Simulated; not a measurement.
System: cubic perovskite TlCdF3. Method: PBE0 (plane waves, PAW).

Settings: plane-wave cutoff 460 eV, 6×6×6 k mesh, Fermi–Dirac smearing 0.01 eV, scalar-relativistic PAW data made under PBE.

Energies at three volumes about the minimum:

```csv
V (Å³/atom),E − E_lowest (meV/atom)
17.107,2.09
17.725,0.00
17.984,1.61
```

Problem. Fit a parabola by hand: where is the minimum, what lattice constant follows, and what is the bulk modulus?

Solution. Slopes: (0.00 − 2.09)/(17.725 − 17.107) = -3.382 and (1.61 − 0.00)/(17.984 − 17.725) = 6.216 meV/Å³. Curvature E″ = 2 × (6.216 − (-3.382))/(17.984 − 17.107) = 21.888 meV/Å⁶. From the middle of the first interval, the slope vanishes at V0 = 17.4160 − (-3.382)/21.888 = 17.571 Å³/atom. B = V0 E″ = 17.571 × 21.888 meV/Å³ × 0.1602 GPa per meV/Å³ = 61.6 GPa. With 5 atoms in the cube, a = (5 × 17.571)^(1/3) = 4.446 Å. The full Birch–Murnaghan fit to all volumes gives V0 = 17.560 Å³/atom and B0 = 62.2 GPa.
